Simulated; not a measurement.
```xyz
8
Lattice="3.8470 0.0000 0.0000 -1.9235 3.3316 0.0000 0.0000 0.0000 12.5911" Properties=species:S:1:pos:R:3 pbc="T T T"
Zn     0.0000     0.0000     0.0009
S      0.0000     0.0000     2.3621
Zn     0.0000     4.4421     3.1489
S      0.0000     4.4421     5.5054
Zn     0.0000     2.2211     6.2964
S      0.0000     2.2211     8.6576
Zn     0.0000     4.4421     9.4444
S      0.0000     4.4421    11.8009
```

Values marked by level come from PBE (plane waves to 420 eV, PAW); HSE06 (plane waves to 420 eV, PAW). Geometries and values that name no level are of the first. No spin–orbit coupling; PBE gaps are too small against experiment. Its k-point mesh 9×9×3, Fermi–Dirac width 0.01 eV. HSE06 ran on meshes of its own (6×6×2); its edges and gaps are taken over the mesh and over extra points off it, mostly where PBE has its edges.

Q: Which polytype is this, and how does it compare with the cubic form?

A: ZnS 4H (hchc), stacking ACBC, hexagonality 50 %, space group P6_3mc (a stacking that need not occur in nature); +1.4 meV/atom against 3C, layer spacing over a = 0.8182 (ideal 0.8165), PBE gap 2.05 eV, HSE06 gap 3.26 eV.
